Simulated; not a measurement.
Consider the formation energy of the neutral P_Al in AlP (zinc blende, F-43m). Reaction: P (black phosphorus) + 32 AlP (zinc blende) → cell A + Al (fcc).

Cell A: a supercell of 64 sites of AlP (zinc blende, F-43m) with P on an Al site (4 P at 2.38 Å); spin state with PBE: run without spin, k-point mesh 2×2×2.
```
CELL_PARAMETERS angstrom
     10.90445     0.00000     0.00000
      0.00000    10.90445     0.00000
      0.00000     0.00000    10.90445
ATOMIC_POSITIONS crystal
  Al 0.00000 0.00000 0.00000
  P  0.12505 0.12505 0.12505
  Al 0.99965 0.24993 0.24993
  P  0.12473 0.37493 0.37493
  Al 0.24993 0.99965 0.24993
  P  0.37493 0.12473 0.37493
  Al 0.24993 0.24993 0.99965
  P  0.37493 0.37493 0.12473
  Al 0.00000 0.00000 0.50000
  P  0.12522 0.12522 0.62480
  Al 0.00035 0.24993 0.75007
  P  0.12522 0.37520 0.87478
  Al 0.24993 0.00035 0.75007
  P  0.37520 0.12522 0.87478
  Al 0.24983 0.24983 0.49909
  P  0.37374 0.37374 0.62626
  Al 0.00000 0.50000 0.00000
  P  0.12522 0.62480 0.12522
  Al 0.00035 0.75007 0.24993
  P  0.12522 0.87478 0.37520
  Al 0.24983 0.49909 0.24983
  P  0.37374 0.62626 0.37374
  Al 0.24993 0.75007 0.00035
  P  0.37520 0.87478 0.12522
  Al 0.00000 0.50000 0.50000
  P  0.12473 0.62507 0.62507
  Al 0.99965 0.75007 0.75007
  P  0.12505 0.87495 0.87495
  Al 0.24983 0.50091 0.75017
  P  0.37493 0.62507 0.87527
  Al 0.24983 0.75017 0.50091
  P  0.37493 0.87527 0.62507
  Al 0.50000 0.00000 0.00000
  P  0.62480 0.12522 0.12522
  Al 0.49909 0.24983 0.24983
  P  0.62626 0.37374 0.37374
  Al 0.75007 0.00035 0.24993
  P  0.87478 0.12522 0.37520
  Al 0.75007 0.24993 0.00035
  P  0.87478 0.37520 0.12522
  Al 0.50000 0.00000 0.50000
  P  0.62507 0.12473 0.62507
  Al 0.50091 0.24983 0.75017
  P  0.62507 0.37493 0.87527
  Al 0.75007 0.99965 0.75007
  P  0.87495 0.12505 0.87495
  Al 0.75017 0.24983 0.50091
  P  0.87527 0.37493 0.62507
  Al 0.50000 0.50000 0.00000
  P  0.62507 0.62507 0.12473
  Al 0.50091 0.75017 0.24983
  P  0.62507 0.87527 0.37493
  Al 0.75017 0.50091 0.24983
  P  0.87527 0.62507 0.37493
  Al 0.75007 0.75007 0.99965
  P  0.87495 0.87495 0.12505
  P  0.50000 0.50000 0.50000
  P  0.62626 0.62626 0.62626
  Al 0.49909 0.75017 0.75017
  P  0.62480 0.87478 0.87478
  Al 0.75017 0.49909 0.75017
  P  0.87478 0.62480 0.87478
  Al 0.75017 0.75017 0.49909
  P  0.87478 0.87478 0.62480
```

Reference: Al (fcc, Fm-3m), 1 atom in the cell, k-point mesh 26×26×26 on the run's own vectors. Conventional cell: a = b = c = 3.9834 Å, α = β = γ = 90.00°.

Reference: P (black phosphorus, Cmce), 4 atoms in the cell, k-point mesh 10×8×10 on the run's own vectors. Conventional cell: a = 3.323 Å, b = 10.194 Å, c = 4.161 Å, α = 90.00°, β = 90.00°, γ = 90.00°.

Reference: AlP (zinc blende, F-43m), 64 atoms in the cell, the relaxed perfect crystal repeated, atoms not moved again, k-point mesh 2×2×2 on the run's own vectors.

All numbers come from an electronic-structure code, plane waves with PAW, the program's default PAW set, cutoff 420 eV. The structures are at rest with PBE+D3(BJ), within the held lattices; other levels are single points on them. HSE06 runs on coarser k-point meshes, mended by the PBE difference between the two meshes. Some cells are metallic or hold partly filled levels, where a hybrid on a coarse mesh is less sure. Neutral cells; Fermi-Dirac smearing of at most 0.10 eV in the solids, energies taken to zero width. The lattices are those relaxed with PBE+D3(BJ), so at other levels the solids can be strained, which adds to the spread. Larger cells are relaxed from a start prepared with the learned potential CHGNet till forces fall under 0.03 eV/Å, which some starts already meet. A dispersion term (D3(BJ), or D4 for r2SCAN) was computed beside these levels and is taken off wherever the name lacks it. Static lattices, no vibrational contributions. No structure search was made; lower ones may exist. No correction for cell size. Mesh and cell size may move defect energies by 0.1 eV or more. The value holds for the reservoirs listed; other chemical potentials shift it. Cell A has symmetry P-43m within 0.02 Å and got no random move, so less symmetric positions, which may lie lower, weren't tried.

Estimate the value that PBE returns for this input.

3.01 eV, for P (black phosphorus) + 32 AlP (zinc blende) → cell A + Al (fcc).

How does the value move with the functional?


| Method | value (eV) | less PBE |
|---|---|---|
| PBE+D3(BJ) | 2.99 | -0.02 |
| HSE06 | 3.62 | 0.61 |

The levels shown span 0.63 eV, from PBE+D3(BJ) (2.99) to HSE06 (3.62).
